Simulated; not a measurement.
Input:

```yaml
crystal:
  lattice:
    - [0.00000, 3.36756, 3.36756]
    - [3.36756, 0.00000, 3.36756]
    - [3.36756, 3.36756, 0.00000]
  atoms:
    - { symbol: W, position: [0.00000, 0.00000, 0.00000] }
    - { symbol: I, position: [0.25000, 0.25000, 0.25000] }
    - { symbol: I, position: [0.75000, 0.75000, 0.75000] }
```

No spin polarisation.

The values are results of PBE/PAW, no spin-orbit coupling, earlier PAW set, not measurements. k-mesh 9×9×9 (Γ-centred); smearing 0.05 eV (Fermi–Dirac).

### Question
Predict the electron mass, space group and band gap.

### Answer
The electron mass is 0.82 mₑ along k, 0.97 mₑ across (off the special points) and the space group is Fm-3m (No. 225). The band gap comes out as 0.60 eV.

Spin-orbit coupling, missing from the scalar runs, can matter with I and W. Masses are band curvatures over ±0.01 Å⁻¹ around the edge. Along k means along the line from Γ to the band edge. Whether these cells are dynamically stable was not tested. The cell was made from WTe2 by this change: Te → I; the result is a hypothetical phase, not in the database extracts checked.
